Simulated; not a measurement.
Take Bi$_{2}$TeO$_{2}$ (space group I4/mmm, No. 139; the known layered oxytelluride, usually written Bi$_{2}$O$_{2}$Te) as the base.

```
CELL_PARAMETERS angstrom
     -1.98336     1.98336     6.31457
      1.98336    -1.98336     6.31457
      1.98336     1.98336    -6.31457
ATOMIC_POSITIONS crystal
  Bi 0.34757 0.34757 0.00000
  Bi 0.65243 0.65243 0.00000
  O  0.75000 0.25000 0.50000
  O  0.25000 0.75000 0.50000
  Te 0.00000 0.00000 0.00000
```

Cartesian axes are those of the cell as printed.

Method: PBEsol (PAW, scalar-relativistic without spin-orbit coupling).

Base values:

| Item | Value |
|---|---|
| Shortest interatomic distance | 233.5 pm |
| Pressure | 0.0 GPa |

Now apply this change: uniaxial strain ε_xx = −3.99 %, all other strain components held at zero, atoms relaxed at fixed cell.

Task: Estimate the effect on the shortest interatomic distance, largest internal atomic displacement, pressure and energy relative to the base.

Result: The shortest interatomic distance decreases by 3.5 pm to 230.0 pm; the largest internal atomic displacement comes out as 0.035 Å; the pressure (mean of the normal stresses, compression positive) goes from zero to 4.0 GPa; the energy grows by 15 meV/atom.

Stability against distortions was not tested. All final runs are without spin polarisation.
